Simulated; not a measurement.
Start from ZrSe2 in the CdI2 type structure (space group P-3m1, No. 164; layered, stacked along the Cartesian z axis; relaxed with 0.1 eV smearing).

```xyz
3
Lattice="3.6599 0.0000 0.0000 -1.8300 3.1696 0.0000 0.0000 0.0000 5.8413" Properties=species:S:1:pos:R:3 pbc="T T T"
Zr     0.0000     0.0000     0.0000
Se     0.0000     2.1131     1.6084
Se     1.8300     1.0565     4.2329
```

Cartesian axes are those of the cell as printed.

Calculations: PBEsol-D3(BJ) (PAW, no spin-orbit coupling). At this level the relaxed cell is too small, with the layers too close together, and its bands overlap, whereas real ZrSe2 is a semiconductor. The stiffness below is that of this contracted, metallic state, not of the measured crystal.

One thing is altered: an isotropic linear strain of −2.11 %, atoms relaxed at fixed cell.

Task: Predict the stress tensor and what it implies for the stiffness.

Result: Stress of the strained cell less that of the base (GPa, compression positive):
```
    3.7     0.0     0.0
    0.0     3.7     0.0
    0.0     0.0     3.3
```

Then B = −ΔP/(ΔV/V₀) with ΔV/V₀ = -0.0620 gives secant stiffness values (nonlinear terms included at this strain): B (at held cell shape, above the free-shape value) ≈ 58 GPa.

As a check, the harmonic strain energy −½ V₀ Δσ:ε is 16 meV/atom; the computed energy rise is 15 meV/atom.

Stability against distortions was not tested. All final runs are without spin polarisation.
